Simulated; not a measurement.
The reference is BiOF (space group P4/nmm, No. 129).

```
CELL_PARAMETERS angstrom
      3.73665     0.00000     0.00000
      0.00000     3.73665     0.00000
      0.00000     0.00000     6.16274
ATOMIC_POSITIONS crystal
  Bi 0.00000 0.50000 0.78984
  Bi 0.50000 0.00000 0.21016
  O  0.00000 0.00000 0.00000
  O  0.50000 0.50000 0.00000
  F  0.50000 0.00000 0.64945
  F  0.00000 0.50000 0.35055
```

The values are results of an electronic-structure code, PBEsol, PAW, cutoff 420 eV, no spin-orbit coupling, not measurements.

Base values:

The gap between the host's bands comes out as 3.17 eV.

Now apply this change: hole doping at 3.0×10^21 cm⁻³ (0.258 per cell), with a uniform compensating background at fixed cell and a 300 K Fermi–Dirac width.

**Question.** How does this affect the gap between the host's bands and Fermi level from band edge?

**Answer.** The gap between the host's bands rises by 0.16 eV (3.17 eV → 3.33 eV); the Fermi level relative to the doped band's edge (positive inside the band; to 0.05 eV) comes out as +0.15 eV.

Carriers are added with a uniform compensating background; total energy and stress of such cells depend on the potential's zero and are not compared; many-body gap narrowing is missing at this level. Spin-orbit coupling, missing from the scalar runs, can matter with Bi. Whether these cells are dynamically stable was not tested.
